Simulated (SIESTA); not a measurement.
Converging the k-point mesh at a smearing width of 0.05 eV: Cd (P-3m1, 2 atoms in the cell)

```xyz
2
Lattice="1.4855 -2.5730 0.0000 1.4855 2.5730 0.0000 0.0000 0.0000 5.6031" Properties=species:S:1:pos:R:3 pbc="T T T"
Cd     1.4855     0.8577     1.4508
Cd     1.4855    -0.8577     4.2024
```

Computed with GGA PBE, numerical atomic orbitals DZP, PseudoDojo PBE standard norm-conserving potentials (rewritten from UPF to PSML) in SIESTA.

Base settings: XC.functional = GGA; XC.authors = PBE; potentials = PseudoDojo PBE standard; PAO.BasisSize = DZP; PAO.EnergyShift = 0.01 Ry; MeshCutoff = 350 Ry; kgrid.MonkhorstPack = 11 11 5; OccupationFunction = MP; OccupationMPOrder = 0; ElectronicTemperature = 1160.45 K.

In this ladder: ElectronicTemperature = 580.23 K.

The second cell is the first with its lattice scaled by 0.98.

Only quantities that move along the ladder and can be compared are tabulated.

Core times come from one kind of shared machine, to one figure; runs under 30 s give none.

The starting cell has typed, rounded lattice constants, without a prior relaxation at this level. Its lattice was rescaled by up to half a per cent. One atom was moved a little off its site on purpose. Values carry the incompleteness of an atom-centred basis. In the base run, with a pressure of about -4 GPa the cell is away from its equilibrium volume at this level.

Steps (kgrid.MonkhorstPack): 5 5 2; 5 5 3; 7 7 3; 8 8 4; 10 10 5; 11 11 6; 14 14 7; 17 17 8; 20 20 10; 25 25 12; 30 30 14.

### Question
What is the coarsest kgrid.MonkhorstPack that holds the forces within 0.02 eV/Å of the last step, with all finer ones?

### Answer
8 8 4; the step before is off by 0.023 eV/Å.

### Question
What is the state of the energy of the compressed cell less the first at the end of the ladder?

### Answer
Still drifting one way, by 0.34 meV/atom over the last two steps, so the last step is no safe reference.

### Question
What is the coarsest kgrid.MonkhorstPack that holds the pressure within 0.5 GPa of the last step, with all finer ones?

### Answer
7 7 3; the step before is off by 0.58 GPa.

```tsv
kgrid.MonkhorstPack	free energy less the last step's (meV/atom)	energy of the compressed cell less the first (meV/atom)	pressure (GPa)	largest difference of a force vector from the last step's (eV/Å)	core time / last (rough)
5 5 2	92.77	-6.85	-3.74	0.081	–
5 5 3	18.50	-9.20	-3.85	0.051	–
7 7 3	-26.13	-13.29	-4.41	0.023	–
8 8 4	15.61	-11.13	-4.12	0.000	–
10 10 5	-6.39	-13.55	-4.42	0.016	–
11 11 6	8.21	-12.55	-4.29	0.005	–
14 14 7	6.37	-12.78	-4.27	0.001	–
17 17 8	3.55	-13.10	-4.34	0.004	0.3
20 20 10	1.78	-13.44	-4.40	0.004	0.3
25 25 12	0.42	-13.60	-4.40	0.000	0.7
30 30 14	0.00	-13.78	-4.43	0.000	1
```
